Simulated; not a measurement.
Starting geometry of a relaxation of a model of amorphous B69 on silicon (001), as a machine-learned potential (CHGNet) left it. It is a model cell: composition and starting density were chosen by hand.

```
B69Si40
1.0
    7.73575     0.00000     0.00000
    0.00000     7.73575     0.00000
    0.00000     0.00000    24.37140
Si B
40 69
Cartesian
  6.85281   2.41571  22.70342
  2.52956   6.37953  23.45601
  5.59593   1.93772   0.20172
  5.99898   5.82804   0.16804
  2.02907   6.91884   1.44269
  1.85384   4.47522   1.24416
  5.84555   7.72603   1.54415
  5.76951   3.88756   1.50922
  0.09458   7.60985   2.83776
  0.03780   3.89848   2.77627
  3.86901   7.57584   2.85894
  3.77495   3.89436   2.77117
  0.08256   1.88543   4.22154
  0.00540   5.75290   4.31842
  3.82198   1.88189   4.21374
  3.88840   5.72067   4.32178
  1.96006   1.89848   5.68919
  1.95513   5.76236   5.72952
  5.83206   1.89447   5.65031
  5.82053   5.75734   5.72455
  1.97430   7.71363   7.16322
  1.97569   3.83307   7.15771
  5.83917   7.71569   7.14167
  5.84459   3.83108   7.13843
  0.03002   7.71613   8.59882
  0.03725   3.84089   8.60196
  3.94290   7.72323   8.62080
  3.94601   3.84491   8.59665
  7.72886   1.91003  10.02593
  0.09043   5.78322  10.04645
  3.94085   1.95096  10.05038
  4.00952   5.75988  10.03639
  1.94068   1.88937  11.37664
  2.08255   5.71142  11.41447
  5.85542   1.99770  11.55031
  5.96726   5.79463  11.56447
  2.20601   7.68582  12.76537
  1.91084   3.76183  12.84880
  5.83005   7.72951  12.97165
  6.15322   3.92695  13.10112
  6.97642   7.25908  16.40459
  0.94320   7.10314  14.32483
  6.62972   1.75007  18.33797
  2.06642   7.70597  15.82255
  0.34769   0.45676  15.48825
  7.44483   5.52107  16.56341
  2.46757   5.94692  17.02379
  0.82332   2.08202  21.17497
  5.94017   1.70385  15.37085
  3.52893   0.56285  15.24602
  6.60857   7.39156  20.79548
  3.12658   0.33811  18.49346
  1.94690   7.37434  21.73171
  1.55969   0.52364  17.64767
  3.47534   4.53334  22.84151
  4.59326   7.47265  17.82200
  3.53052   5.36819  14.39299
  6.61738   4.18589  21.79020
  0.97429   5.30245  17.93881
  6.30523   7.08698  18.96631
  1.35088   4.81000  16.28809
  0.46982   5.39194  14.90691
  5.01000   6.65370  21.59930
  1.87237   4.31724  23.53593
  6.75633   2.48382  16.65961
  4.00790   1.02344  19.97229
  4.35040   2.01620  14.70973
  5.86562   0.91165  19.68607
  5.27231   5.00864  16.12951
  0.58213   1.91143  18.03508
  1.70878   6.80510  18.49231
  1.61965   3.63942  20.73261
  6.69487   4.39930  20.09400
  3.95291   0.63215  13.56992
  3.22781   3.45628  14.42865
  5.85091   2.62127  19.85989
  4.62191   5.95363  23.17715
  7.63945   2.20057  15.08312
  6.81295   1.42750  20.99606
  3.45313   4.11265  21.02136
  6.46129   4.14236  16.98353
  0.75646   6.54709  20.86767
  5.84026   0.78543  16.92501
  0.45576   0.40154  21.39963
  0.69581   3.70678  22.31933
  4.78869   4.25301  14.62511
  4.16414   5.85572  17.22256
  0.28751   3.76237  14.15072
  1.67198   3.26864  15.57272
  5.05061   4.49965  17.81518
  0.59479   4.21749  19.26328
  3.96388   5.76373  20.35977
  4.14863   2.80682  20.09673
  6.54591   3.59650  18.62709
  4.89778   4.86625  21.86475
  7.32218   0.75092  14.06885
  4.84064   5.92561  18.80444
  2.98769   2.24287  15.75399
  2.10584   5.97857  15.24097
  5.85759   5.88131  20.14813
  4.43677   6.94712  14.48936
  5.14666   7.04457  16.14983
  1.27887   1.67483  16.33566
  2.90695   1.98758  19.09709
  2.41578   6.65213  20.10948
  1.34428   2.56978  19.43819
  0.35561   4.87791  20.97720
  3.57018   7.49800  21.00990
  7.72029   6.82341  17.97515
```

The numbers are results of PBE, scalar-relativistic without spin-orbit coupling (plane waves to 420 eV, PAW), not measurements. Sampling: a 2×2×1 Γ-centred mesh; Fermi-Dirac width 0.05 eV; collinear spin, started from a total moment of 1 μB (the moments died out). The cell may change along c alone.

Neighbours within Si-Si 2.64 Å, Si-B 2.34 Å, B-B 2.08 Å count as bonded.

**Question.** What does the relaxation do?

**Answer.** The energy falls by 80 meV/atom in 50 steps, and the largest force component goes from 1.41 to 0.025 eV/Å. Self-consistency was reached. The volume changes by -4.7 %, to 1390.3 Å³ (the energy change holds a step of up to some meV/atom where a fresh plane-wave basis is taken at the new cell). Stress components of up to 1.5 GPa stay. Mean coordination at one set of cut-offs (metal atoms count anions alone where O, N, F or Cl are present; crystal and film together): Si 4.03 to 3.98, B 5.38 to 5.70.

**Question.** Which 12 atoms move most, and how (Å, apart from the cell's own change and a common shift)?

**Answer.** 
```json
[
 {"atom": "B96", "dx": "0.03", "dy": "-1.44", "dz": "0.38"},
 {"atom": "B49", "dx": "-0.02", "dy": "1.17", "dz": "0.14"},
 {"atom": "B54", "dx": "-0.92", "dy": "-0.16", "dz": "-0.44"},
 {"atom": "B83", "dx": "-0.41", "dy": "0.73", "dz": "-0.37"},
 {"atom": "B57", "dx": "0.47", "dy": "0.01", "dz": "0.59"},
 {"atom": "B94", "dx": "-0.63", "dy": "-0.12", "dz": "0.17"},
 {"atom": "B102", "dx": "-0.02", "dy": "0.55", "dz": "0.33"},
 {"atom": "B69", "dx": "-0.36", "dy": "-0.50", "dz": "0.06"},
 {"atom": "B90", "dx": "-0.43", "dy": "-0.34", "dz": "0.17"},
 {"atom": "Si4", "dx": "-0.47", "dy": "0.12", "dz": "0.27"},
 {"atom": "B93", "dx": "-0.07", "dy": "0.31", "dz": "-0.45"},
 {"atom": "B58", "dx": "-0.32", "dy": "0.28", "dz": "-0.24"}
]
```
